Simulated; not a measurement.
**Computed paths: La vacancy in LaNbO4 (I4_1/a), charge state -3**

Consider La vacancy in LaNbO4 (I4_1/a), charge state -3. These are PBE, PAW (plane waves to 420 eV) values and carry that method's errors.

Settings: 96 host sites, the relaxed PBE lattice, the Γ point alone, smearing 0.01 eV, spin-restricted, no image-charge correction. Static, classical nuclei. Spin-orbit coupling is left out. The charge state is imposed; whether it is stable for some Fermi level was not computed. Forms of the defect that were not tried may lie lower.

Barriers: single points on a 2×2×2 k-point mesh shifted by half a step at the bands' geometries.

```json
[
 {"Route": "a nearby La atom hops onto the vacant site", "Start site over the lowest site run (eV)": "0.00", "Hop (Å)": "3.77", "Forward barrier (eV)": "2.11", "Backward barrier (eV)": "2.11", "Neighbours at the start": "O at 2.41, O at 2.43, O at 2.49, O at 2.51, 2 O at 2.56, O at 2.58, O at 2.65 Å", "Neighbours at the saddle": "2 O at 2.21, 2 O at 2.50 Å", "Saddle order": "not checked, on a symmetry element", "Forward, on the band's own sampling (eV)": "2.12"}
]
```

Paths come from CI-NEB runs.  A band can be held on a symmetry element, so unchecked saddle points there may be too high.
